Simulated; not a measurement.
**GaN: biaxial strain +0.50 %, plane normal [001], relaxed out of plane**

Consider GaN in the zinc blende structure (space group F-43m, No. 216; a = 4.549 Å). Axes: x, y, z lie along the cube axes.

Modification: tensile biaxial strain of 0.50 % in the plane normal to [001], as in epitaxy on a mismatched substrate; the out-of-plane cell vector and the atoms relax.

All numbers come from plane-wave PAW DFT at the PBE level (unnamed code 420 eV), no spin-orbit coupling. k-mesh 12×12×12 (Γ-centred); smearing 0.05 eV (Fermi–Dirac).

```csv
quantity,base,changed,shift
volume per atom,11.76 Å³,11.82 Å³,+0.06 Å³
space group,F-43m (No. 216),I-4m2 (No. 119),–
shortest interatomic distance,1.970 Å,1.973 Å,+0.003 Å
energy relative to the base (free energy F),0 meV/atom,+0.5 meV/atom,+0.5 meV/atom
band gap,1.54 eV,1.48 eV,-0.06 eV
gap character,direct at Γ,direct at Γ,–
electron mass,0.14 mₑ (at Γ),0.14 mₑ (at Γ),–
hole mass,–,"0.14 mₑ out of plane, 0.89 mₑ in plane (at Γ)",–
"valence-band top at Γ (three highest levels, from the VBM)","0.00, 0.00, 0.00 eV","0.00, -0.05, -0.05 eV",–
out-of-plane strain,–,-0.52 %,–
mean in-plane stress (compression positive),–,-1.2 GPa,–
```

Effective masses come from finite differences of ±0.01 Å⁻¹. Stability against distortions was not tested. This is not the structure that GaN has at room temperature and ambient pressure. Labels are those of the standard path for the cell's own space group.
